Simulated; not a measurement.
Take GaSb in the zinc blende structure (space group F-43m, No. 216; a = 6.1324 Å) as the base.

Structures relaxed with r2SCAN (plane waves to 500 eV, PAW, no spin-orbit coupling).

Base:

Simulated powder pattern, Mo Kα, λ = 0.71073 Å (kinematic, ideal powder, no thermal factors, no anomalous dispersion; the 14 strongest lines at most, above 2 %, up to 2θ = 40°):

```csv
2θ (°),I/Imax (%),hkl
11.52,100,(111)
13.31,5.9,(200)
18.87,80,(220)
22.16,54,(311)
26.81,15,(400)
29.26,23,(331)
30.04,2.5,(420)
32.98,30,(422)
35.05,17,(511)
38.27,8.9,(440)
```

One thing is altered: Zn replaces 50.0 % of the Ga, ordered in a cell of 8 atoms (starting symmetry P-4m2) and fully relaxed.

Starting cell:

```yaml
crystal:
  lattice:
    - [0.00000, -3.04440, -3.04440]
    - [0.00000, -3.04440, 3.04440]
    - [-12.17758, 0.00000, 0.00000]
  atoms:
    - { symbol: Sb, position: [0.50000, 0.00000, 0.62500] }
    - { symbol: Sb, position: [0.00000, 0.50000, 0.37500] }
    - { symbol: Sb, position: [0.50000, 0.00000, 0.12500] }
    - { symbol: Sb, position: [0.00000, 0.50000, 0.87500] }
    - { symbol: Ga, position: [0.00000, 0.00000, 0.00000] }
    - { symbol: Zn, position: [0.50000, 0.50000, 0.75000] }
    - { symbol: Zn, position: [0.00000, 0.00000, 0.50000] }
    - { symbol: Ga, position: [0.50000, 0.50000, 0.25000] }
```

### Question
Where do the lines fall after the change?

### Answer

Simulated powder pattern, Mo Kα, λ = 0.71073 Å (kinematic, ideal powder, no thermal factors, no anomalous dispersion; the 14 strongest lines at most, above 2 %, up to 2θ = 40°):

```csv
2θ (°),I/Imax (%),hkl
11.62,100,(102)
18.84,54,(114)
19.39,25,(200)
21.71,19,(106)
22.66,34,(212)
25.96,5.4,(008)
27.55,9.0,(220)
29.27,16,(216)
29.99,7.3,(302)
32.61,10,(208)
33.59,19,(314)
35.96,8.0,(322)
38.22,6.0,(228)
39.52,5.8,(2 1 10)
```

The indices refer to each structure's own conventional cell; one index is shown for lines that coincide. The space group is now P-4m2 (No. 115).

Each cell is one ordered arrangement of few atoms, which overstates ordering effects compared with a random alloy. Whether these cells are dynamically stable was not tested. All final runs are without spin polarisation.

The program is a quantum-chemistry and plane-wave code.
